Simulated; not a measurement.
Where the default PAW files enter, the runs use the earlier of the program's two default sets.

## Evanescent states of AgBr (Fm-3m, rock salt, 2 atoms a cell, 24.2 Å³ an atom, -3 GPa at this level) along the normal of (001)

These are PBEsol (plane waves, PAW) values and carry that method's errors.

No gap correction and no spin-orbit coupling; mid-gap values are interpolated between computed energies.

Energies count from the valence-band top; κ is the least over a 8×8 mesh across the current.

```tsv
E (eV)	κ (1/Å)	where
0.03	0.043	off Γ
0.07	0.074	off Γ
0.12	___	off Γ
0.17	___	off Γ
0.23	___	Γ
0.28	___	Γ
0.33	___	Γ
0.38	___	Γ
0.42	0.063	Γ
0.47	0.040	Γ
```

Problem. What belongs in the gaps?

Solution. 
- 0.12, κ (1/Å): 0.095
- 0.17, κ (1/Å): 0.112
- 0.23, κ (1/Å): 0.113
- 0.28, κ (1/Å): 0.103
- 0.33, κ (1/Å): 0.092
- 0.38, κ (1/Å): 0.079
